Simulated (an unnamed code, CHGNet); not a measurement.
For CdO (model structure, started from the h-BN type, P6₃/mmc, No. 194, 4 atoms in the cell), the machine-learned potential CHGNet 0.3.0 (trained on PBE and PBE+U data) gives:

| Item | Result |
|---|---|
| lattice parameter a | 3.930 Å |
| lattice parameter c | 4.777 Å |

### Question
What does PBE (unnamed code, plane waves, PAW) give for the same quantities?

### Answer

- lattice constant a: 3.902 Å (decreases by 0.7 %)
- lattice parameter c: 4.827 Å (grows by 1.0 %)

Changes are worked out from the printed values.

Unless a cell is named, each level is at its own relaxed cell (CHGNet 0.3.0 15.98, PBE 15.91 Å³/atom).

Caveats: the cell moved over 20 % in volume from its start (CHGNet 0.3.0). The unnamed code's density-functional and Hartree–Fock values are scalar-relativistic unless marked +SOC, with PAW data made under PBE.

A model structure was made by putting elements into a prototype or built by hand; it is no filed structure, need not be a known phase, and can be a saddle point held by its symmetry.
